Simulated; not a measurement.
Consider this model of molten C72. The frame is taken from the liquid, at a set temperature of 4500 K (mean kinetic temperature of the stretch 4393 K), run with the CHGNet potential and a short-range wall. The volume is set by the preparation, not predicted. It is a model cell: composition and starting density were chosen by hand, and all elements were melted together. Levels lie close to the Fermi energy in this frame, and no moments were tried. The stretch lasted under a few ps.

```
CELL_PARAMETERS angstrom
      8.52971     0.00000     0.00000
      0.00000     8.52971     0.00000
      0.00000     0.00000     8.52971
ATOMIC_POSITIONS crystal
  C  0.52597 0.91263 0.52960
  C  0.42729 0.30168 0.98175
  C  0.42718 0.18028 0.26529
  C  0.90137 0.96927 0.45956
  C  0.49891 0.38784 0.65893
  C  0.51154 0.80070 0.41054
  C  0.11745 0.32222 0.21333
  C  0.86501 0.88280 0.34143
  C  0.02207 0.62378 0.18508
  C  0.53895 0.97684 0.77750
  C  0.44436 0.92179 0.90883
  C  0.74463 0.21771 0.35425
  C  0.85486 0.55253 0.90273
  C  0.11845 0.78541 0.37313
  C  0.77026 0.93290 0.08711
  C  0.31038 0.20881 0.37871
  C  0.04492 0.89851 0.51669
  C  0.51375 0.15048 0.73862
  C  0.68967 0.58354 0.99629
  C  0.56455 0.06142 0.23054
  C  0.26419 0.92335 0.86169
  C  0.18901 0.30981 0.35525
  C  0.62371 0.85408 0.68322
  C  0.38540 0.58722 0.91260
  C  0.81282 0.36117 0.34899
  C  0.22759 0.72729 0.99409
  C  0.95795 0.74964 0.31316
  C  0.83842 0.93759 0.91492
  C  0.67493 0.46377 0.27831
  C  0.59205 0.05219 0.49003
  C  0.62452 0.48306 0.65441
  C  0.23957 0.77442 0.24775
  C  0.55785 0.69862 0.74274
  C  0.48563 0.85027 0.07551
  C  0.77107 0.07564 0.49921
  C  0.71025 0.92608 0.80882
  C  0.72755 0.32418 0.87952
  C  0.31241 0.53968 0.76428
  C  0.06098 0.88647 0.66691
  C  0.94773 0.42466 0.40510
  C  0.54081 0.63938 0.93496
  C  0.53969 0.30375 0.83385
  C  0.98029 0.83566 0.83832
  C  0.12559 0.23684 0.07600
  C  0.15235 0.69536 0.11076
  C  0.40109 0.19534 0.10941
  C  0.00093 0.43715 0.57951
  C  0.18549 0.22373 0.82757
  C  0.63150 0.46954 0.10403
  C  0.95690 0.23931 0.98441
  C  0.66903 0.31930 0.04207
  C  0.77448 0.46849 0.79403
  C  0.66482 0.60001 0.37672
  C  0.69599 0.18360 0.21581
  C  0.17845 0.23109 0.67202
  C  0.18351 0.47486 0.78485
  C  0.24879 0.08572 0.63155
  C  0.68399 0.61411 0.56168
  C  0.06184 0.53717 0.70613
  C  0.84728 0.23395 0.86440
  C  0.49332 0.14879 0.58043
  C  0.41882 0.76268 0.23844
  C  0.34135 0.14058 0.52560
  C  0.59642 0.98645 0.09980
  C  0.12843 0.35245 0.52793
  C  0.71981 0.85483 0.22664
  C  0.13074 0.85192 0.93141
  C  0.00253 0.46115 0.26029
  C  0.95042 0.64764 0.80795
  C  0.24573 0.23969 0.97889
  C  0.66972 0.76416 0.34047
  C  0.19536 0.97025 0.70705
```

Method: PBE, scalar-relativistic without spin-orbit coupling (plane waves to 420 eV, PAW). Sampling: one k-point at (1/4, 1/4, 1/4); Fermi-Dirac width 0.1 eV; no spin polarisation. One k-point is coarse where levels lie close to the Fermi energy, as here: forces can move by some tenths of an eV/Å on a denser mesh.

Problem. What static pressure (without the ions' kinetic part) does the frame have on this sampling and cutoff?

Solution. 9.23 GPa

Problem. What forces act on the atoms?

Solution. 
```tsv
atom	Fx	Fy	Fz
C1	1.32	-3.78	0.79
C2	-1.17	-1.60	1.25
C3	-1.07	-2.48	-1.73
C4	-0.39	2.67	3.23
C5	-0.40	-0.83	3.12
C6	-1.13	-1.17	-4.44
C7	-2.54	3.07	1.78
C8	-3.16	-5.84	-5.36
C9	-3.50	-1.54	3.14
C10	1.71	2.30	6.84
C11	-6.79	-0.87	1.24
C12	4.18	-1.05	4.39
C13	-0.87	5.00	-0.58
C14	-1.97	2.13	0.97
C15	-1.68	0.64	-3.19
C16	2.71	-1.57	0.69
C17	-2.09	0.73	-6.43
C18	1.93	-2.34	4.24
C19	-1.32	1.07	-0.90
C20	-0.37	7.57	3.74
C21	1.10	1.48	-0.76
C22	-0.17	-1.22	4.01
C23	-2.25	-1.61	0.04
C24	-1.66	1.32	-0.40
C25	-3.15	2.35	-0.02
C26	5.00	-1.46	-9.42
C27	6.36	-1.97	-1.70
C28	-1.90	-3.48	-0.54
C29	1.31	3.04	0.43
C30	6.55	1.60	-0.41
C31	4.96	3.99	-0.38
C32	1.22	-1.58	2.56
C33	1.26	-0.02	-0.66
C34	-0.53	0.63	-2.35
C35	-1.93	2.25	-2.12
C36	0.63	1.12	-0.77
C37	-9.51	1.33	0.85
C38	7.83	2.01	4.24
C39	2.53	1.21	7.32
C40	-2.86	2.71	6.15
C41	3.09	2.52	-4.31
C42	-2.93	-4.74	-3.63
C43	0.79	-1.09	-0.45
C44	-7.22	1.88	0.99
C45	-4.22	-2.14	10.67
C46	1.59	3.39	-3.53
C47	1.72	2.53	-2.99
C48	0.10	2.49	0.41
C49	4.03	-3.71	3.36
C50	1.17	-0.62	-2.85
C51	1.32	1.09	5.09
C52	-4.51	-4.11	-0.28
C53	1.19	0.35	2.39
C54	-3.27	-1.82	-4.56
C55	-0.89	1.11	-2.37
C56	-4.55	-1.19	-0.95
C57	-2.26	5.66	-2.34
C58	-1.75	-3.13	-1.60
C59	-5.91	0.59	-0.31
C60	10.29	-4.96	4.16
C61	0.80	3.08	-3.09
C62	-3.38	4.05	1.08
C63	3.00	1.25	-5.13
C64	0.38	-8.03	-1.93
C65	1.52	-4.05	-0.23
C66	5.39	3.36	-3.23
C67	2.57	-1.61	-0.28
C68	3.29	2.06	-6.25
C69	0.80	1.68	1.60
C70	2.64	-0.24	-5.31
C71	-2.81	-2.61	0.61
C72	-0.17	-8.86	6.44
```
(forces in eV/Å)
